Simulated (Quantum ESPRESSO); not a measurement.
**Input and output of a self-consistent single point for a sheet of MgI₂ (3 atoms in the cell) (Quantum ESPRESSO)**

Method of the run: PBE, SSSP 1.1.2 efficiency (PBE) pseudopotentials (plane waves; Quantum ESPRESSO).

Input:

```fortran
&CONTROL
  calculation = 'scf'
  prefix = 'MgI2'
  outdir = './out'
  pseudo_dir = './'
  tprnfor = .true.
  tstress = .true.
/
&SYSTEM
  ibrav = 0
  nat = 3
  ntyp = 2
  ecutwfc = 35
  ecutrho = 280
  occupations = 'smearing'
  smearing = 'methfessel-paxton'
  degauss = 0.0036749
/
&ELECTRONS
  conv_thr = 1.0e-11
  mixing_beta = 0.4
/
ATOMIC_SPECIES
Mg    24.3050  Mg.pbe-n-kjpaw_psl.0.3.0.UPF
I    126.9045  I.pbe-n-kjpaw_psl.0.2.UPF
ATOMIC_POSITIONS {crystal}
Mg    0.00736600    0.00245400    0.50101900
I     0.33465800    0.66039400    0.59679100
I     0.65797600    0.33715200    0.40219000
K_POINTS {automatic}
8 8 1  0 0 0
CELL_PARAMETERS {angstrom}
   4.10196400     0.00000000     0.00000000
  -2.05098200     3.55240500     0.00000000
   0.00000000     0.00000000    17.33511600
```

The program printed (abridged):

```
     file Mg.pbe-n-kjpaw_psl.0.3.0.UPF: wavefunction(s)  3S renormalized
     G-vector sticks info
     --------------------
     sticks:   dense  smooth     PW     G-vecs:    dense   smooth      PW
     Sum        1159     583    163               135049    47817    7537

     bravais-lattice index     =            0
     lattice parameter (alat)  =       7.7516  a.u.
     unit-cell volume          =    1704.6596 (a.u.)^3
     number of atoms/cell      =            3
     number of atomic types    =            2
     number of electrons       =        16.00
     number of Kohn-Sham states=           12
     kinetic-energy cutoff     =      35.0000  Ry
     charge density cutoff     =     280.0000  Ry
     scf convergence threshold =      1.0E-11
     mixing beta               =       0.4000
     number of iterations used =            8  plain     mixing
     Exchange-correlation= SLA  PW   PBX  PBC
                           (   1   4   3   4   0   0   0)

     crystal axes: (cart. coord. in units of alat)
               a(1) = (   1.000000   0.000000   0.000000 )
               a(2) = (  -0.500000   0.866025   0.000000 )
               a(3) = (   0.000000   0.000000   4.226053 )

     reciprocal axes: (cart. coord. in units 2 pi/alat)
               b(1) = (  1.000000  0.577350 -0.000000 )
               b(2) = (  0.000000  1.154701  0.000000 )
               b(3) = (  0.000000 -0.000000  0.236627 )

     ./Mg.pbe-n-kjpaw_psl.0.3.0.UPF
     Pseudo is Projector augmented-wave + core cor, Zval =  2.0
     Shape of augmentation charge: PSQ
     Using radial grid of 1129 points,  4 beta functions with:
     Q(r) pseudized with 0 coefficients

     ./I.pbe-n-kjpaw_psl.0.2.UPF
     Pseudo is Projector augmented-wave + core cor, Zval =  7.0
     Shape of augmentation charge: PSQ
     Using radial grid of 1247 points,  4 beta functions with:
     Q(r) pseudized with 0 coefficients

     atomic species   valence    mass     pseudopotential
     Mg                2.00    24.30500     Mg( 1.00)
     I                 7.00   126.90450     I ( 1.00)

     No symmetry found

   Cartesian axes

     site n.     atom                  positions (alat units)
         1        Mg     tau(   1) = (   0.0061390   0.0021252   2.1173327  )
         2        I      tau(   2) = (   0.0044610   0.5719180   2.5220702  )
         3        I      tau(   3) = (   0.4894000   0.2919822   1.6996761  )

     number of k points=    34  Methfessel-Paxton smearing, width (Ry)=  0.0037
                       cart. coord. in units 2pi/alat
        k(    1) = (   0.0000000   0.0000000   0.0000000), wk =   0.0312500
        k(    2) = (   0.0000000   0.1443376   0.0000000), wk =   0.0625000
        k(    3) = (   0.0000000   0.2886751   0.0000000), wk =   0.0625000
   [... 31 lines left out ...]

     Dense  grid:   135049 G-vectors     FFT dimensions: (  45,  45, 180)

     Smooth grid:    47817 G-vectors     FFT dimensions: (  30,  30, 125)

     Initial potential from superposition of free atoms

     starting charge      15.9989, renormalised to      16.0000

     negative rho (up, down):  1.208E-04 0.000E+00

     Self-consistent Calculation

     iteration #  1     ecut=    35.00 Ry     beta= 0.40
     Davidson diagonalization with overlap
     ethr =  1.00E-02,  avg # of iterations =  5.8

     Threshold (ethr) on eigenvalues was too large:
     Diagonalizing with lowered threshold

     Davidson diagonalization with overlap
     ethr =  2.68E-04,  avg # of iterations =  5.9

     negative rho (up, down):  1.050E-04 0.000E+00

     total energy              =    -791.67219042 Ry
     estimated scf accuracy    <       0.03804422 Ry

     iteration #  2     ecut=    35.00 Ry     beta= 0.40
     Davidson diagonalization with overlap
     ethr =  2.38E-04,  avg # of iterations =  1.7

     negative rho (up, down):  9.600E-05 0.000E+00

     total energy              =    -791.67458869 Ry
     estimated scf accuracy    <       0.00700130 Ry

     iteration #  3     ecut=    35.00 Ry     beta= 0.40
     Davidson diagonalization with overlap
     ethr =  4.38E-05,  avg # of iterations =  4.9

     negative rho (up, down):  8.930E-05 0.000E+00

     total energy              =    -791.67527834 Ry
     estimated scf accuracy    <       0.00119865 Ry

   [... 8 blocks of this kind left out ...]

     iteration # 12     ecut=    35.00 Ry     beta= 0.40
     Davidson diagonalization with overlap
     ethr =  1.59E-13,  avg # of iterations =  4.8

     negative rho (up, down):  7.966E-05 0.000E+00

     total energy              =    -791.67554254 Ry
     estimated scf accuracy    <          3.9E-11 Ry

     iteration # 13     ecut=    35.00 Ry     beta= 0.40
     Davidson diagonalization with overlap
     ethr =  1.59E-13,  avg # of iterations =  2.0

     negative rho (up, down):  7.958E-05 0.000E+00

     End of self-consistent calculation

          k = 0.0000 0.0000 0.0000 (  6007 PWs)   bands (ev):

   -14.6189 -14.0662  -5.7718  -3.4213  -2.9059  -2.8845  -2.6131  -2.5213
     1.5046   2.3439   3.1692   3.3647

          k = 0.0000 0.1443 0.0000 (  5977 PWs)   bands (ev):

   -14.5365 -14.0113  -5.6949  -3.6602  -3.2870  -3.1107  -3.0600  -2.6124
     1.9977   2.8633   3.2618   3.4266

   [... 32 blocks of this kind left out ...]

     the Fermi energy is     0.1550 ev

!    total energy              =    -791.67554254 Ry
     estimated scf accuracy    <          3.2E-12 Ry
     smearing contrib. (-TS)   =       0.00000000 Ry
     internal energy E=F+TS    =    -791.67554254 Ry

     The total energy is F=E-TS. E is the sum of the following terms:
     one-electron contribution =    -141.60509381 Ry
     hartree contribution      =      75.41193752 Ry
     xc contribution           =     -85.19025796 Ry
     ewald contribution        =      32.03213712 Ry
     one-center paw contrib.   =    -672.32426541 Ry

     convergence has been achieved in  13 iterations

     negative rho (up, down):  7.958E-05 0.000E+00

     Forces acting on atoms (cartesian axes, Ry/au):

     atom    1 type  1   force =    -0.00342712   -0.00188718   -0.00681118
     atom    2 type  2   force =    -0.00031684    0.00217385    0.00742008
     atom    3 type  2   force =     0.00374397   -0.00028667   -0.00060889

     Total force =     0.011664     Total SCF correction =     0.000005

     negative rho (up, down):  7.958E-05 0.000E+00
          total   stress  (Ry/bohr**3)                   (kbar)     P=        4.87
   0.00004220   0.00000068  -0.00000768            6.21        0.10       -1.13
   0.00000068   0.00004369   0.00000454            0.10        6.43        0.67
  -0.00000768   0.00000454   0.00001333           -1.13        0.67        1.96

   JOB DONE.
```

The run converged in 13 iterations.

The starting cell was generated: these elements placed on a structure prototype, without a prior relaxation; it need not be a known phase or ordering of this composition. Its atoms were displaced at random.

Cost on one core of a shared machine: roughly 50 s.
